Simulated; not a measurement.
A periodic model of amorphous silicon (Si128):

```xyz
128
Lattice="13.8604 0.1856 -0.1550 0.1856 13.5527 0.1779 -0.1550 0.1779 14.1146" Properties=species:S:1:pos:R:3 pbc="T T T"
Si    10.3259     3.5360     0.2982
Si    12.0776    12.4621     1.4841
Si     0.6898     9.3238     0.6053
Si     4.1841     3.8445    12.0288
Si    12.8290     9.6779     3.9242
Si    10.1565     1.4246     6.2990
Si    12.6169     6.3599     0.8445
Si     4.8297     0.4035     4.7010
Si     6.8403     1.3726     3.9420
Si     4.2227     7.6155    13.0047
Si     0.9434     3.7055     1.8375
Si     6.4314     4.7292     7.6379
Si     5.5844     6.2375     3.9186
Si     3.3654    11.2554    13.0072
Si     8.8736     9.9237     6.9743
Si     2.1308     7.4089     5.6070
Si     9.4245     3.3148    10.3393
Si     8.4837     0.5648     2.5318
Si     0.4067     8.2218    12.7202
Si     0.3365     7.5455     7.1096
Si     7.2345    12.3148    12.6140
Si     1.5735     0.7147    11.8141
Si    12.2405     2.7519    13.6822
Si    13.5287     1.1940     4.7818
Si    11.0402    10.7829     2.7837
Si     6.3593     9.4640    11.5588
Si     8.7421    13.3407     9.6169
Si     9.0269     1.5640     0.5151
Si     8.1260     8.4965     3.4481
Si    11.2593     9.8680    13.0850
Si    10.3726    13.4826    14.0422
Si     1.5971     2.0609     9.8118
Si     7.7938     6.1738    12.3188
Si    10.2520     9.5100     0.9639
Si    11.6695     4.8866     4.1435
Si     1.8829     1.8016    13.8859
Si    13.0209    11.4507    13.7855
Si    12.2528     8.6090     5.9759
Si     0.4893     5.2777     7.7167
Si    11.4210     5.9743    11.5129
Si     5.3193    11.4903     8.0199
Si     8.8047     0.2230     4.8391
Si     4.2613     5.2108     8.4174
Si     0.2091     4.6705     3.8278
Si     2.3166     4.1655    13.4542
Si     4.1792     1.2216     1.0022
Si    10.7232     6.9874     9.5693
Si     7.7074    12.1715     1.9555
Si     2.6612     5.3908     6.7282
Si     8.7044     7.8542     5.6541
Si     5.2283     3.2346     2.0084
Si     6.4954     0.9829     9.3653
Si     8.7481    10.7681     3.4688
Si    13.1888     2.9777     9.5657
Si    13.3946     4.7743    11.1760
Si    13.7010    12.9919    11.9757
Si    13.6598    13.7044     2.7440
Si     6.2207     2.3520     7.5363
Si     3.6335    11.3575     2.6056
Si    13.6005     8.1651     2.2058
Si     8.7848     7.6506    10.7385
Si     7.2116    10.2249     8.6548
Si     2.8601     0.6157     8.3881
Si    13.8790    11.8475     9.8277
Si     2.9476     4.0439    10.0402
Si     5.7340     8.4765     3.2032
Si     8.9473    11.3817     0.0927
Si     8.0750     1.5413    10.9518
Si     4.8251    13.1581     9.7280
Si     8.1181    11.3105    10.6089
Si    12.0996     7.6705    12.9757
Si    12.2796    12.1337     8.0104
Si     3.9194    13.3021    11.9494
Si     7.1914     1.1189    13.0379
Si     1.7160    12.2271     8.3134
Si     5.8004    11.8652     5.6922
Si    13.7370     9.5320    10.4761
Si     8.3538     2.7602     6.7664
Si     2.9279     0.8760     3.3066
Si     4.9011     1.6552    12.8449
Si     7.5843     6.8971     0.3483
Si     6.8481     8.1608     9.6118
Si    13.6774     4.7042    13.5478
Si    11.1785    10.0713     7.5317
Si     3.2518    10.4047     7.9173
Si     1.1364     5.6314    10.0017
Si     9.6171     4.6493    12.2950
Si    11.5151     9.1832     9.6755
Si     1.7919    12.4692     3.5227
Si     0.1653     1.6111     1.1977
Si     1.1555     7.8960     9.3198
Si     4.6238    10.2182     4.4185
Si     4.8495     6.9883     9.7414
Si     3.2792     8.7615     9.5865
Si     3.1481     3.4134     5.6040
Si     2.7701     9.6260     5.7458
Si     8.7131     4.4513     8.3668
Si     0.8227    10.8574     4.9938
Si     1.4181     2.5422     4.3236
Si     5.4273     5.9169    11.8379
Si    11.8916     2.8124     5.5056
Si    11.2395     1.8008    10.0732
Si     8.1855     5.2818     3.6643
Si     2.9144     9.9736     0.8851
Si     2.0509     6.6363    13.4122
Si     4.9935     3.9639     4.2684
Si     6.5911     5.2793     1.8715
Si     3.2095     4.3009     1.5403
Si     2.8308     6.5767     1.6681
Si     9.3895     7.4084     1.7318
Si     4.0345     9.5674    11.6147
Si     7.2831     3.4644     4.8242
Si     8.1690    11.6457     5.5245
Si     4.4792     8.1858     1.1524
Si     5.3895    12.5743     1.6016
Si     9.8207     9.7894    11.2125
Si    10.8300     6.7142     5.6522
Si     7.0625     6.1670     5.7649
Si    10.5771     0.3146     8.3398
Si     4.1793     1.6041     6.6393
Si     1.3695     6.7340     3.5066
Si    12.5327     3.9886     7.5121
Si     6.9969     9.3978    13.8210
Si     5.5183    11.2939    13.8737
Si     0.1007    12.5361     6.5552
Si    10.7127     5.5635     7.7217
Si    11.6556     0.9104    12.2192
Si    10.7381     5.3614     1.9387
```

Level of theory: PBE, scalar-relativistic without spin-orbit coupling (plane waves to 420 eV, PAW).

The cell was made by melting and quenching with the CHGNet potential and then relaxed with DFT. The hot cell started wider than the set density and was brought back towards it in steps. It is the lowest in DFT energy of 4 quenches. It is a model cell: composition and starting density were chosen by hand, and all elements were melted together. No dispersion term was used. Its density started from a set value of 2.26 and ended at 2.25 g/cm³. The quench (nominally 60 K/ps over its main leg) was far faster than any real one, so the model tends to hold more defects than a real film. One small periodic cell is one sample of the glass; other quenches scatter about these values. Volume and shape were free in the relaxation. On a 2×2×2 Γ-centred mesh force components of up to 0.19 eV/Å stay, since the relaxation ran on the zone centre alone.

Cut-offs for bonds: Si-Si 2.66 Å.

Give the coordination numbers, mean bond lengths and angles.


```json
{
  "Mean coordination of Si": "4.00 (3 with 3, 122 with 4, 3 with 5)",
  "Mean Si-Si bond": "2.384 Å (spread 0.055 Å, 256 counted)",
  "Bond angle at Si": "mean 108.5°, spread 14.9°"
}
```

Which atoms depart from the most common coordination of their element?

Si26 has 3 (Si111 2.33 Å, Si123 2.35 Å, Si82 2.39 Å; Si70 at 2.72 Å just beyond); Si45 has 5 (Si108 2.34 Å, Si4 2.37 Å, Si36 2.44 Å, Si105 2.49 Å, Si83 2.54 Å); Si46 has 5 (Si80 2.45 Å, Si115 2.46 Å, Si51 2.48 Å, Si36 2.50 Å, Si79 2.64 Å); Si83 has 5 (Si55 2.39 Å, Si23 2.43 Å, Si11 2.53 Å, Si45 2.54 Å, Si7 2.61 Å); Si103 has 3 (Si112 2.34 Å, Si107 2.40 Å, Si118 2.54 Å); Si123 has 3 (Si26 2.35 Å, Si124 2.41 Å, Si81 2.45 Å).
